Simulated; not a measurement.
zinc blende GaAs, (001) cell, strained to InAs +2.0% (held in plane at the lattice of InAs strained by +2 %): strain +9.91 and +9.91 % in plane, -9.06 % along the normal after relaxing.

```
CELL_PARAMETERS angstrom
      4.46530     0.00000     0.00000
      0.00000     4.46530     0.00000
      0.00000     0.00000     5.22514
ATOMIC_POSITIONS crystal
  Ga 0.00000 0.00000 0.00000
  As 0.50000 0.00000 0.25000
  Ga 0.50000 0.50000 0.50000
  As 0.00000 0.50000 0.75000
```

Values marked by level come from PBE (plane waves to 420 eV, PAW); r2SCAN (plane waves to 500 eV, PAW); PBE with spin-orbit coupling (plane waves to 420 eV, PAW); HSE06 (plane waves to 420 eV, PAW); HSE06 with spin-orbit coupling (plane waves to 420 eV, PAW). Geometries and values that name no level are of the first. Values not marked SOC have no spin–orbit coupling; PBE gaps are too small against experiment. Its k-point mesh 7×7×6, Fermi–Dirac width 0.01 eV. HSE06 ran on meshes of its own (5×5×4, 4×4×3); its edges and gaps are taken over the mesh and over extra points off it, mostly where PBE has its edges.

All levels ran on one geometry.

```
level       mesh    gap (eV)  valence edge over the mean potential (eV)  conduction edge (eV)
---------  -----  ----------  -----------------------------------------  --------------------
PBE        7×7×6  under 0.05                                          –                     –
r2SCAN     7×7×6  under 0.05                                          –                     –
HSE06      5×5×4        0.11                                       1.04                  1.15
PBE+SOC    7×7×6  under 0.05                                          –                     –
HSE06+SOC  4×4×3        0.10                                          –                     –
```
